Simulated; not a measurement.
Take CdS in the wurtzite structure (space group P6_3mc, No. 186; a = 4.1962 Å, c = 6.8295 Å) as the base. Axes: x lies along a and z along c of the hexagonal cell.

Computed with PBE, no spin-orbit coupling.

Before the change:

Band gap: 1.11 eV
Valence-band top at Γ: 0.00, 0.00, -0.04 eV
Electron mass: 0.12 mₑ along c, 0.13 mₑ across (at Γ)

The change: a pure shear with ε_yz = ε_zy = -0.0093; the atoms relax in the strained cell.

Predict the new band gap.

The band gap shrinks by 0.017 eV (1.11 eV → 1.10 eV).

What happens to the valence-band top at Γ?

The valence-band top at Γ (three highest levels, from the VBM) changes from 0.00, 0.00, -0.04 eV to 0.00, -0.02, -0.07 eV.

Estimate the effect on the electron mass.

The electron mass goes from 0.12 mₑ along c, 0.13 mₑ across (at Γ) to 0.12 mₑ along z, 0.13 mₑ across (at Γ).

Masses are band curvatures over ±0.01 Å⁻¹ around the edge. No phonon test of stability was made.
